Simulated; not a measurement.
Start of a relaxation of (HgS)7/(CuBr)7 zinc blende (110) superlattice on CuBr (HgS held in this type, which need not be the stable form):

```xyz
28
Lattice="4.0467 0.0000 0.0000 0.0000 5.7225 0.0000 0.0000 0.0000 29.4597" Properties=species:S:1:pos:R:3 pbc="T T T"
Hg     0.0000     0.0000     0.0000
S      2.0234     1.4306     0.0000
Hg     2.0234     2.8613     2.1852
S      0.0000     4.2919     2.1852
Hg     0.0000     0.0000     4.3703
S      2.0234     1.4306     4.3703
Hg     2.0234     2.8613     6.5555
S      0.0000     4.2919     6.5555
Hg     0.0000     0.0000     8.7407
S      2.0234     1.4306     8.7407
Hg     2.0234     2.8613    10.9258
S      0.0000     4.2919    10.9258
Hg     0.0000     0.0000    13.1110
S      2.0234     1.4306    13.1110
Cu     2.0234     2.8613    15.2153
Br     0.0000     4.2919    15.2153
Cu     0.0000     0.0000    17.2386
Br     2.0234     1.4306    17.2386
Cu     2.0234     2.8613    19.2620
Br     0.0000     4.2919    19.2620
Cu     0.0000     0.0000    21.2854
Br     2.0234     1.4306    21.2854
Cu     2.0234     2.8613    23.3087
Br     0.0000     4.2919    23.3087
Cu     0.0000     0.0000    25.3321
Br     2.0234     1.4306    25.3321
Cu     2.0234     2.8613    27.3555
Br     0.0000     4.2919    27.3555
```

These are PBE (plane waves to 420 eV, PAW) values and carry that method's errors. Spin–orbit coupling is left out. Its k-point mesh 8×6×1, Fermi–Dirac width 0.01 eV.

Held fixed: cell quantities a, b, angles; free forces relaxed under 0.02 eV/Å.

Q: What does it relax into, and how much energy is released?

A: The energy falls by 1.223 eV, and the end has space group Pmm2, which the start had and the run cannot lower.

```xyz
28
Lattice="4.0467 0.0000 0.0000 0.0000 5.7225 0.0000 0.0000 0.0000 29.7875" Properties=species:S:1:pos:R:3 pbc="T T T"
Hg     0.0000     0.1526     0.3398
S      2.0234     1.5730    -0.2103
Hg     2.0234     2.7328     2.0697
S      0.0000     4.3138     2.2703
Hg     0.0000    -0.0609     4.4759
S      2.0234     1.5093     4.3711
Hg     2.0234     2.7310     6.6284
S      0.0000     4.3193     6.6284
Hg     0.0000    -0.0609     8.7810
S      2.0234     1.5093     8.8858
Hg     2.0234     2.7328    11.1872
S      0.0000     4.3138    10.9866
Hg     0.0000     0.1526    12.9171
S      2.0234     1.5730    13.4672
Cu     2.0234     2.7904    15.3018
Br     0.0000     4.2380    15.5182
Cu     0.0000    -0.0077    17.4672
Br     2.0234     1.4254    17.4633
Cu     2.0234     2.8503    19.4769
Br     0.0000     4.2849    19.5086
Cu     0.0000     0.0018    21.5222
Br     2.0234     1.4307    21.5222
Cu     2.0234     2.8503    23.5674
Br     0.0000     4.2849    23.5358
Cu     0.0000    -0.0077    25.5772
Br     2.0234     1.4254    25.5811
Cu     2.0234     2.7904    27.7426
Br     0.0000     4.2380    27.5262
```
